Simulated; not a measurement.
**By hand: energy of configuration A over configuration B**

Consider the energy of configuration A over configuration B. The value is E(A) − E(B).

A: a slab of Ru (hcp, P6₃/mmc) cut along (0001), 24 atoms, hexagonal cell of 5.44 Å (25.7 Å²), symmetry P3m1 within 0.02 Å, 10.4 Å thick under 17 Å of vacuum, in-plane vectors held at the crystal's; planes from bottom to top: Ru4 × 5 | SiH3, its two faces unlike (dipole correction applied); added, foreign or displaced atoms, above the top plane: Si bound to 3 Ru at 2.49 Å; three times H bound to 1 Ru at 1.75 Å; spin state with PBE: run without spin.

B: a slab of Ru (hcp, P6₃/mmc) cut along (0001), 24 atoms, hexagonal cell of 5.44 Å (25.7 Å²), symmetry P3 within 0.02 Å, 11.5 Å thick under 16 Å of vacuum, in-plane vectors held at the crystal's; planes from bottom to top: Ru4 × 5 | Si | H3, its two faces unlike (dipole correction applied); added, foreign or displaced atoms, above the top plane: SiH3 bound through Si to 1 Ru at 2.45 Å; spin state with PBE: run without spin.

Method: PAW, neutral cells at 0 K with nuclei at rest, on structures from PBE. The program runs with its default PAW set. Other levels take these structures. The lattices are those relaxed with PBE, so at other levels the solids can be strained, which adds to the spread. Larger cells are relaxed from a start prepared with the learned potential CHGNet till forces fall under 0.03 eV/Å, which some starts already meet. A dispersion term (D3(BJ), or D4 for r2SCAN) was computed beside these levels and is taken off wherever the name lacks it. The PAW files were made for PBE and serve at the other functionals too. Space groups of crystals are read within 0.01 Å. Cell A has symmetry P3m1 within 0.02 Å and got no random move, so less symmetric positions, which may lie lower, weren't tried. Cell B has symmetry P3 within 0.02 Å and got no random move, so less symmetric positions, which may lie lower, weren't tried.

Total energies of the cells in eV, at zero smearing width. They compare only within one column; the weights balance every element.

```csv
cell,atoms,weight,PBE,RPBE
A: Ru(0001) slab with 3 H + Si,24,+1,-118250.04851,-118399.68607
B: Ru(0001) slab with SiH3,24,−1,-118249.24967,-118399.19022
```

PBE: (-118250.04851) − (-118249.24967) = -0.799 eV.

RPBE: (-118399.68607) − (-118399.19022) = -0.496 eV.
